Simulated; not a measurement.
Consider Pd in the fcc (Cu type) structure (space group Fm-3m, No. 225; a = 3.945 Å; relaxed with 0.1 eV smearing). Axes: x, y, z lie along the cube axes.

All numbers come from PBE, no spin-orbit coupling, earlier PAW set.

Now apply this change: the cell is compressed by 2.45 % along x with no lateral relaxation, atoms relaxed at fixed cell.

Problem. Predict the stress tensor and what it implies for the stiffness.

Solution. Stress of the strained cell less that of the base (GPa, compression positive):
```
    5.4     0.0     0.0
    0.0     4.0     0.0
    0.0     0.0     4.0
```

Then −Δσ_ii/ε with ε = -0.0245 gives secant stiffness values (nonlinear terms included at this strain): C11 ≈ 219 GPa, C12 ≈ 164 GPa and C13 ≈ 164 GPa.

As a check, the harmonic strain energy −½ V₀ Δσ:ε is 6.3 meV/atom; the computed energy rise is 6.1 meV/atom.

Whether these cells are dynamically stable was not tested. The final runs are not spin-polarised.
